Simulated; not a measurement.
Cell of ZrSe2 on ZrSe2 on ZrSe2 on ZrSe2 (ZrSe2 octahedral (1T); facing atoms over hollows or bridges), atoms relaxed in a fixed cell:

```
CELL_PARAMETERS angstrom
      3.75505     0.00000     0.00000
     -1.87752     3.25197     0.00000
      0.00000     0.00000    39.94000
ATOMIC_POSITIONS crystal
  Se 0.66667 0.33333 0.22602
  Zr 0.00000 0.00000 0.26591
  Se 0.33333 0.66667 0.30570
  Se 0.00000 0.00000 0.38231
  Zr 0.33333 0.66667 0.42209
  Se 0.66667 0.33333 0.46187
  Se 0.33333 0.66667 0.53813
  Zr 0.66667 0.33333 0.57791
  Se 0.00000 0.00000 0.61769
  Se 0.66667 0.33333 0.69430
  Zr 0.00000 0.00000 0.73409
  Se 0.33333 0.66667 0.77398
```

Level of theory: PBE+D3(BJ) (plane waves to 420 eV, PAW). Scalar-relativistic, without spin–orbit coupling. Its k-point mesh 9×9×1, Fermi–Dirac width 0.01 eV. A dipole correction is on.

### Question
Give the plane-averaged electrostatic potential energy of an electron along the normal (the smooth PAW potential), about its mean over the cell, from 5 Å under the lowest atom to 5 Å over the highest.

### Answer
```
z (Å) | V (eV)
    4.142 | ############################## 5.26
    4.734 | ############################## 5.26
    5.177 | ############################## 5.26
    5.769 | ############################## 5.26
    6.361 | ############################## 5.25
    6.805 | ############################## 5.21
    7.396 | ############################## 4.95
    7.840 | ############################ 4.08
    8.432 | #################### -0.70
    9.023 | ################# -2.88
    9.467 | ############### -4.29
   10.059 | ######### -7.77
   10.651 |  -13.28
   11.094 | ####### -9.03
   11.686 | ############## -4.67
   12.130 | ################ -3.16
   12.722 | ################### -1.29
   13.313 | ########################### 3.58
   13.757 | ############################# 4.40
   14.349 | ######################### 2.35
   14.941 | ################## -2.05
   15.384 | ################ -3.26
   15.976 | ############# -5.31
   16.420 | ###### -9.55
   17.011 | # -12.78
   17.603 | ############ -5.98
   18.047 | ############### -4.21
   18.639 | ################## -2.45
   19.230 | ####################### 0.94
   19.674 | ############################ 4.00
   20.266 | ############################ 4.00
   20.710 | ####################### 0.94
   21.301 | ################## -2.45
   21.893 | ############### -4.21
   22.337 | ############ -5.98
   22.929 | # -12.78
   23.520 | ###### -9.55
   23.964 | ############# -5.31
   24.556 | ################ -3.26
   24.999 | ################## -2.05
   25.591 | ######################### 2.35
   26.183 | ############################# 4.40
   26.627 | ########################### 3.58
   27.218 | ################### -1.29
   27.810 | ################ -3.16
   28.254 | ############## -4.67
   28.846 | ####### -9.03
   29.289 |  -13.28
   29.881 | ######### -7.77
   30.473 | ############### -4.29
   30.917 | ################# -2.88
   31.508 | #################### -0.70
   32.100 | ############################ 4.08
   32.544 | ############################## 4.95
   33.135 | ############################## 5.21
   33.579 | ############################## 5.25
   34.171 | ############################## 5.26
   34.763 | ############################## 5.26
   35.206 | ############################## 5.26
   35.798 | ############################## 5.26
```
